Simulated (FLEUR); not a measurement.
FLEUR run on LiLaO3 (Pm-3m, 5 atoms in the cell): self-consistent single point.

Method: PBEsol, all-electron FLAPW (FLEUR), scalar-relativistic valence with spin-orbit coupling in second variation in FLEUR.

```xyz
5
Lattice="3.8226 0.0000 0.0000 0.0000 3.8226 0.0000 0.0000 0.0000 3.8226" Properties=species:S:1:pos:R:3 pbc="T T T"
Li     1.9113     1.9113     1.9113
La     0.0000     0.0000     0.0000
O      1.9113     1.9113     0.0000
O      0.0000     1.9113     1.9113
O      1.9113     0.0000     1.9113
```

Reference input (self-consistent single point, DFT, PBEsol, all-electron FLAPW (FLEUR), scalar-relativistic valence): Kmax = 3.8 1/bohr; GmaxXC = 11.4 1/bohr; xcFunctional = PBEs; jspins = 1; l_soc = F; mode = hist; fermiSmearingEnergy = 0.00367493 Htr; mesh (inpgen div1-3) = 6 6 6; inpgen gamma flag = true; Gmax = 11.4 1/bohr; numbands = 0; maxIterBroyd = 99. This run's input differs from it in these lines:

```diff
@@ -19,2 +19,3 @@
 &kpt div1=6 div2=6 div3=6 gamma=t /
+&soc 0.0 0.0 /
 &end /
@@ -32,5 +33,5 @@
       <magnetism jspins="1"/>
-      <soc l_soc="F" theta="0.0" phi="0.0" spav="F"/>
+      <soc l_soc="T" theta="0.0" phi="0.0" spav="F"/>
       <expertModes spex="0" secvar="F"/>
-      <geometryOptimization l_f="T" forcealpha="1.0" forcemix="BFGS" epsdisp="0.00001" epsforce="0.00001"/>
+      <geometryOptimization l_f="F" forcealpha="1.0" forcemix="BFGS" epsdisp="0.00001" epsforce="0.00001"/>
       <ldaU l_linMix="F" mixParam="0.05" spinf="1.0"/>
@@ -100,2 +101,5 @@
          <relPos label="                   3">1.000/2.000 1.000/2.000 .0000000000</relPos>
+         <force calculate="T" relaxXYZ="TTT"/>
+      </atomGroup>
+      <atomGroup species="Oxygen (O)">
          <relPos label="                   4">.0000000000 1.000/2.000 1.000/2.000</relPos>
```

Log, with long lists cut:

```
 Iteration:     1   Distance:      13.42637912 me/bohr^3
 Iteration:     2   Distance:      11.47447824 me/bohr^3
 Iteration:     3   Distance:       4.87536082 me/bohr^3
 Iteration:     4   Distance:       4.61958528 me/bohr^3
 Iteration:     5   Distance:       0.82133980 me/bohr^3
   [... 9 lines left out ...]
 Iteration:    15   Distance:       0.00035417 me/bohr^3
 Iteration:    16   Distance:       0.00001612 me/bohr^3
 Iteration:    17   Distance:       0.00001091 me/bohr^3
 Iteration:    18   Distance:       0.00000130 me/bohr^3
 Run finished successfully
 Stop message:
   all done

[file out, last iteration]
             iter=     18
[...]
          total density-effective poten   -1.4672141631E+04
          total charge density-energy d   -2.2743378699E+02
 Updated energy parameters for spin:           1
[...]
 fermi energy and band-weighting factors:
   [... 9 lines left out ...]

[...]
FERMIE:
          first approx. to ef    (T=0)  :   0.250927 htr   (energy of the highest occ. eigenvalue)
          number of occ. states  (T=0)  :       1311
          first approx. to seigv (T=0)  :  -4.564117 htr
          sum of weights of occ. states :  30.000000
          sum of semicore charge        :   0.000000 e
FERHIS:  Fermi-Energy by histogram:
          bandgap                     :   0.000000 htr
   [... lines left out ...]
          charge neutrality (T=0)     :   0.000000    (zero if the highest occ. eigenvalue is "entirely" occupied)
     EF_NEWTON:  Adjust Fermi-Energy by Newton-Method.
 Direct bandgap for spin            1 :    1.6287428792177983E-003  Htr
 ---->    free energy=                     -8727.0200287636 htr
   [... lines left out ...]
 TOTAL FORCE FOR ATOM TYPE=  4  X=  0.000   Y=  3.612   Z=  3.612
                       FX_TOT= 0.000000 FY_TOT= 0.000000 FZ_TOT= 0.000000
No new postions, force convergence required= 0.00001; max force distance= 0.00000
---->    distance of charge densities for spin  1                 it=   18:     0.000001 me/bohr**3
GENERALIZED ANDERSON MIXING: alpha=   0.05000 History-length=17
     ******* it= 18  is completed********
```

The run converged in 18 iterations. 

The starting cell comes from a database of computed structures (which also holds hypothetical and non-ambient phases and stackings), without a prior relaxation at this level. Values depend on the basis (sphere radii, cutoffs, local orbitals), which need not be converged. The log's line on a gap gives a spacing of levels on this mesh, which the program prints for metals too.

Cost on one core of a shared machine: roughly 2 min.
